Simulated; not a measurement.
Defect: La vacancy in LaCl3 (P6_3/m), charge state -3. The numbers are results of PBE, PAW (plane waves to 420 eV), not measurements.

Cell of 64 host sites held at the relaxed PBE lattice; the Γ point alone; Fermi-Dirac width 0.01 eV, spin-restricted; finite-size errors left in. No zero-point or tunnelling terms. Spin-orbit coupling is left out. The charge state is imposed; whether it is stable for some Fermi level was not computed. Forms of the defect that were not tried may lie lower.

Barriers: single points on a 2×2×2 k-point mesh shifted by half a step along c at the bands' geometries.

Relaxed starting cell (atoms counted from 1):

```
La5Cl16
1.0
   15.19580     0.00000     0.00000
   -7.59790    13.15995     0.00000
    0.00000     0.00000     8.76926
La Cl
15 48
Cartesian
  3.79591   2.19634   7.67654
 -0.05003   8.76334   3.29136
 -0.04650   8.74754   7.67586
 11.40702   2.24440   3.29111
 11.39111   2.24920   7.67581
  7.63021   8.74142   3.29131
  7.64230   8.75261   7.67595
  0.11001   4.34196   1.12044
  0.11056   4.34131   5.46169
 -3.81643  11.09091   1.12070
 -3.81585  11.09153   5.46189
  7.49715   4.31603   1.12079
  7.49683   4.31598   5.46206
  3.79627  10.96976   1.09873
  3.79658  10.96986   5.48373
  1.88481   4.62939   3.29094
  1.96103   4.73924   7.67619
 -1.76659  11.15478   3.29101
 -1.78944  11.04791   7.67603
  9.60548   4.59289   3.29124
  9.58947   4.56307   7.67599
  5.76504  11.15247   3.29133
  5.76824  11.15485   7.67601
  1.71182   2.06686   0.91203
  1.71270   2.06687   5.67133
 -1.99856   8.59317   1.11731
 -1.99837   8.59331   5.46514
  9.46888   1.98413   1.11087
  9.46859   1.98376   5.47165
  5.59579   8.60211   1.09601
  5.59601   8.60225   5.48663
  4.72613   4.06566   0.91176
  4.72597   4.06555   5.67160
  0.84639  10.59481   1.09603
  0.84616  10.59478   5.48657
 12.23376   4.01703   1.11697
 12.23379   4.01680   5.46492
  8.37378  10.55008   1.11103
  8.37392  10.54994   5.47163
 -0.85945   2.53553   3.29092
 -0.94073   2.60793   7.67550
 -4.63075   9.12660   3.29130
 -4.64871   9.15545   7.67588
  6.85918   2.63487   3.29135
  6.91617   2.51439   7.67621
  2.97051   9.17326   3.29143
  2.97064   9.16946   7.67592
 -1.18344   6.02928   3.29131
 -1.14963   6.03041   7.67566
 -4.95290  12.48411   3.29143
 -5.08635  12.49524   7.67598
  6.41747   6.05886   3.29126
  6.52082   6.09316   7.67602
  2.65371  12.58326   3.29127
  2.65016  12.58499   7.67607
  4.95013   0.45585   0.91150
  4.95059   0.45622   5.67210
  1.14453   7.21506   1.11081
  1.14473   7.21498   5.47175
 12.54475   0.55246   1.09604
 12.54473   0.55206   5.48649
  8.75164   7.13919   1.11725
  8.75162   7.13897   5.46523
```
Cell charge -3.

End state 1 differs by these moves (Å; atoms that move under 0.08 Å are left out):

| atom | element | Δx | Δy | Δz |
|---|---|---|---|---|
| 1 | La | 0.10 | 0.07 | 0.02 |
| 4 | La | -0.12 | 0.00 | -0.02 |
| 5 | La | -0.11 | 0.00 | 0.02 |
| 6 | La | -0.02 | -0.09 | -0.02 |
| 7 | La | -0.03 | -0.10 | 0.02 |
| 8 | La | -0.12 | 0.00 | -0.02 |
| 9 | La | -0.11 | 0.00 | 0.02 |
| 10 | La | -0.02 | -0.09 | -0.02 |
| 11 | La | -0.03 | -0.10 | 0.02 |
| 12 | La | -3.60 | -2.05 | 2.15 |
| 13 | La | 0.10 | 0.07 | 0.02 |
| 17 | Cl | -0.04 | -0.14 | 0.01 |
| 19 | Cl | -0.01 | 0.10 | 0.00 |
| 20 | Cl | 0.07 | -0.07 | 0.19 |
| 21 | Cl | 0.09 | -0.04 | -0.19 |
| 24 | Cl | 0.08 | -0.07 | 0.19 |
| 25 | Cl | 0.09 | -0.04 | -0.19 |
| 29 | Cl | -0.04 | -0.14 | 0.01 |
| 31 | Cl | -0.01 | 0.10 | 0.00 |
| 32 | Cl | -0.19 | -0.11 | 0.19 |
| 33 | Cl | -0.25 | 0.01 | -0.19 |
| 37 | Cl | 0.10 | -0.04 | 0.02 |
| 38 | Cl | 0.05 | 0.07 | -0.01 |
| 39 | Cl | 0.07 | 0.04 | 0.01 |
| 41 | Cl | 0.10 | -0.04 | 0.02 |
| 42 | Cl | 0.05 | 0.07 | -0.01 |
| 43 | Cl | 0.07 | 0.04 | 0.01 |
| 44 | Cl | -0.19 | -0.11 | 0.19 |
| 45 | Cl | -0.25 | 0.01 | -0.19 |
| 50 | Cl | 0.00 | 0.12 | -0.02 |
| 51 | Cl | 0.13 | 0.11 | 0.02 |
| 52 | Cl | 0.02 | 0.07 | 0.19 |
| 53 | Cl | -0.08 | 0.04 | -0.19 |
| 56 | Cl | 0.03 | 0.07 | 0.19 |
| 57 | Cl | -0.08 | 0.04 | -0.19 |
| 62 | Cl | 0.00 | 0.12 | -0.02 |
| 63 | Cl | 0.13 | 0.11 | 0.02 |

Q: Predict the forward and backward barriers to end state 1 from PBE, PAW.

A: forward 1.78 eV, backward 1.78 eV; at the saddle point atom 12 has neighbours Cl at 2.63, Cl at 2.64, 2 Cl at 2.83, Cl at 3.11, Cl at 3.20 Å. The saddle point's order was not checked.
